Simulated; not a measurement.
## Response to strain in BaTiO3

Consider BaTiO$_{3}$ in the cubic perovskite structure (space group Pm-3m, No. 221; a = 4.019 Å).

Strains are applied to the cell and any free atomic positions relax.

All numbers come from plane-wave PAW DFT at the PBE level (unnamed code 420 eV), scalar-relativistic without spin-orbit coupling, earlier PAW set.

```json
[
 {"isotropic strain (%)": "-3", "band gap (eV)": "1.98"},
 {"isotropic strain (%)": "-0.6", "band gap (eV)": "1.83"},
 {"isotropic strain (%)": "0", "band gap (eV)": "1.79"}
]
```

Task: Fit E_g = E₀ + Dε (ε in %) to the rows shown.

Result: Least squares on the printed values gives E₀ = 1.79 eV, D = -63.1 meV per % of strain (largest residual 0.00 eV).

Stability against distortions was not tested. All final runs are without spin polarisation. Many cubic perovskites are stable only at high temperature; tilts and polar distortions were not tested. This is not the structure that BaTiO3 has at room temperature and ambient pressure.
